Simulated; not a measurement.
Relaxation of the outer planes of the (110) surface of CoAl in its 1x1 cell (cut with top plane Al + Co, bottom plane Al + Co), outermost plane spacing 2.02 Å in the ideal cut.

All values below come from PBE (plane waves to 420 eV, PAW).

Model: 20-atom slab, Al10Co10, 18.1 Å thick at the start, 13x9x1 mesh, Fermi-Dirac 0.1 eV, dipole correction, all atoms relaxed; held to the start's symmetry, so lower structures may exist; no spin (magnetic order not tried), no spin-orbit, no U.

```json
[
 {"plane": "1", "atoms": "Al + Co", "bulk spacing to the next (Å)": "2.017", "relaxed spacing (Å)": "…", "change (%)": "…", "rumpling (Å)": "…"},
 {"plane": "2", "atoms": "Al + Co", "bulk spacing to the next (Å)": "2.017", "relaxed spacing (Å)": "2.012", "change (%)": "-0.2", "rumpling (Å)": "0.03 (Al outermost)"}
]
```

**Question.** Fill in the missing entries.

**Answer.** 
- 1, relaxed spacing (Å): 2.037
- 1, change (%): 1.0
- 1, rumpling (Å): 0.18 (Al outermost)
